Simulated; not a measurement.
Input and output of a self-consistent single point for Ta2Co (I4/mcm, 6 atoms in the cell) (unnamed code).

Method: LDA (PW92), PAW files made with PBE (plane waves; the unnamed code).

```
Ta2Co
1.0
   -3.04214     3.04214     2.48276
    3.04214    -3.04214     2.48276
    3.04214     3.04214    -2.48276
Ta Co
4 2
Direct
  0.16135   0.66135   0.82270
  0.83865   0.33865   0.17730
  0.66135   0.83865   0.50000
  0.33865   0.16135   0.50000
  0.75000   0.75000   0.00000
  0.25000   0.25000   0.00000
```

Reference input (self-consistent single point, DFT, PBEsol, plane waves, PAW files made with PBE): kpoints.mp_grid.grid = 6 6 6; hamiltonian.xc = pbesol; hamiltonian.pseudopotentials = {kind: paw} (the program's default PAW files); scf.occupations.method = fermi_dirac; scf.occupations.width = 0.1 eV. This run's input differs from it in these lines:

Unnamed-code input:
```diff
@@ -16,3 +16,3 @@
 hamiltonian:
-  xc: pbesol
+  xc: lda
   pseudopotentials:
```

Log, with long lists cut:

```
SCF iter   1: F=—  HF=-48862.114916 eV  |F-HF|=—  |Δ(HF+E_count)|=         —  Δρ=1.26e-1  dr2=9.82e0  ethr=3.10e-3  ⟨swp⟩=4.3  Hψ=4798  notcnv=0
all-band conjugate gradients solve this SCF's bands
preconditioner: auto → Kerker (q_TF=auto, 2.698 Å⁻¹)
SCF iter   2: F=—  HF=-48860.932595 eV  |F-HF|=—  |Δ(HF+E_count)|=    1.18e0  Δρ=3.71e-2  dr2=8.97e-1  ethr=3.10e-3  ⟨swp⟩=2.0  Hψ=2557  notcnv=0
   [... lines left out ...]
SCF iter   5: F=—  HF=-48860.716673 eV  |F-HF|=—  |Δ(HF+E_count)|=   3.56e-4  Δρ=2.30e-4  dr2=2.41e-5  ethr=1.32e-5  ⟨swp⟩=1.1  Hψ=1563  notcnv=0
SCF iter   6: F=—  HF=-48860.716680 eV  |F-HF|=—  |Δ(HF+E_count)|=   7.01e-6  Δρ=9.87e-5  dr2=3.24e-6  ethr=2.80e-8  ⟨swp⟩=2.0  Hψ=2871  notcnv=0
SCF iter   7: F=—  HF=-48860.716678 eV  |F-HF|=—  |Δ(HF+E_count)|=   2.24e-6  Δρ=2.63e-5  dr2=4.93e-7  ethr=3.77e-9  ⟨swp⟩=2.0  Hψ=2855  notcnv=0
SCF iter   8: F=-48860.716678 eV  HF=-48860.716678 eV  |F-HF|=5.79e-8  |Δ(HF+E_count)|=   8.20e-8  Δρ=9.78e-6  dr2=8.46e-8  ethr=1.16e-10  ⟨swp⟩=5.0  Hψ=5795  notcnv=0
SCF 1 converged in 8 iterations: F = -48860.716678 eV  dr2 = 8.46e-8
Free energy (F): -48860.716678 eV
Internal energy: -48860.539237 eV  (E = F + TS)
E sigma→0 (E₀):  -48860.627958 eV
Entropy (-TS):   -0.177440 eV (-29.573 meV/atom)
Fermi energy:    18.824192 eV
--- Forces (eV/Å), atoms counted from 1 ---
  atom   1  Ta     0.02181615     0.02181615    -0.00000000
  atom   2  Ta    -0.02181615    -0.02181615     0.00000000
  atom   3  Ta    -0.02181615     0.02181615     0.00000000
  atom   4  Ta     0.02181615    -0.02181615    -0.00000000
  atom   5  Co     0.00000000    -0.00000000    -0.00000000
  atom   6  Co    -0.00000000     0.00000000     0.00000000
--- Stress (GPa, compression-positive) ---
       -9.263461      -0.000000      -0.000000
       -0.000000      -9.263461       0.000000
       -0.000000       0.000000     -10.209594
  P = ⅓ Tr σ = -9.5788 GPa (-95.788 kbar)
  The stress holds the Pulay correction. Without it, at fixed plane waves, as pw.x and ABINIT print it: P = -9.6227 GPa
```

The run converged in 8 iterations. Against the reference run the pressure goes from -3.72 to -9.58 GPa and the largest force goes from 0.003 to 0.031 eV/Å.

The starting cell comes from a database of computed structures (which also holds hypothetical and non-ambient phases and stackings), without a prior relaxation at this level. Spin polarisation is off. With a pressure of about -10 GPa the cell is away from its equilibrium volume at this level. The unnamed code's pressure includes its estimate of the finite-basis (Pulay) stress.
